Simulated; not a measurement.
Effect of uniaxial strain ε_zz = −2.00 % on Be2C

Base system: Be2C (space group Fm-3m, No. 225; a = 4.3285 Å). Axes: x, y, z lie along the cube axes.

It is then changed as follows: uniaxial strain ε_zz = −2.00 %, all other strain components held at zero, atoms relaxed at fixed cell.

The values are results of PBE, no spin-orbit coupling, not measurements. Γ-centred 13×13×13 mesh, Fermi–Dirac width 0.05 eV.

The shortest interatomic distance shrinks by 0.0235 bohr to 3.518 bohr and the energy rises by 4.9 meV/atom. The pressure (mean of the normal stresses, compression positive) goes up by 4.25 GPa to 4.24 GPa and the band gap drops by 0.29 eV (1.17 eV → 0.88 eV). The gap character amounts to indirect, Γ → M and the smallest direct gap decreases by 0.272 eV, from 4.14 eV to 3.86 eV. The electron mass changes from 0.69 mₑ along k, 0.23 mₑ across (at X) to 0.67 mₑ along k, 0.23 mₑ across (at X) and the valence-band top at Γ (three highest levels, from the VBM) becomes 0.00, -0.17, -0.17 eV (base: 0.00, 0.00, 0.00 eV). The valley order (the lowest conduction-band minima on the path, energy above the VBM, named in the base's zone) goes from X along ⟨100⟩ 1.17 eV to X along [001] 0.88 eV; X along [100] 1.16 eV and the stress (xx, yy, zz, yz, xz, xy; compression positive) comes out as (0.42, 0.42, 11.88, 0.00, 0.00, 0.00) GPa.

Final structure:

```
CELL_PARAMETERS angstrom
      0.00000     2.16425     2.12096
      2.16425     0.00000     2.12096
      2.16425     2.16425     0.00000
ATOMIC_POSITIONS crystal
  Be 0.25000 0.25000 0.25000
  Be 0.75000 0.75000 0.75000
  C  0.00000 0.00000 0.00000
```

Cost of the whole job for the changed cell (relaxation, final SCF and bands): roughly 7 core-seconds.

Effective masses come from finite differences of ±0.01 Å⁻¹. Along k means along the line from Γ to the band edge. No phonon test of stability was made. k-point labels follow each cell's own Brillouin zone.
